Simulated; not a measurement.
Consider Y in the hcp (Mg type) structure (space group P6_3/mmc, No. 194; relaxed with 0.1 eV smearing).

```
CELL_PARAMETERS angstrom
      3.65235     0.00000     0.00000
     -1.82617     3.16303     0.00000
      0.00000     0.00000     5.70294
ATOMIC_POSITIONS crystal
  Y  0.66667 0.33333 0.75000
  Y  0.33333 0.66667 0.25000
```

Cartesian axes are those of the cell as printed.

Computed with PBE (plane waves to 420 eV, PAW, no spin-orbit coupling).

One thing is altered: tensor shear ε_xz = +1.71 % (engineering shear γ = 0.0342); the atoms relax in the strained cell.

Task: Predict the stress tensor and what it implies for the stiffness.

Result: Stress of the strained cell less that of the base (GPa, compression positive):
```
    0.0     0.0    -0.8
    0.0     0.0     0.0
   -0.8     0.0     0.1
```

Then −Δσ/γ with γ = 2ε = 0.0342 gives secant stiffness values (nonlinear terms included at this strain): C55 ≈ 25 GPa.

Stability against distortions was not tested. The final runs are not spin-polarised.

The program is a code for electronic structure.
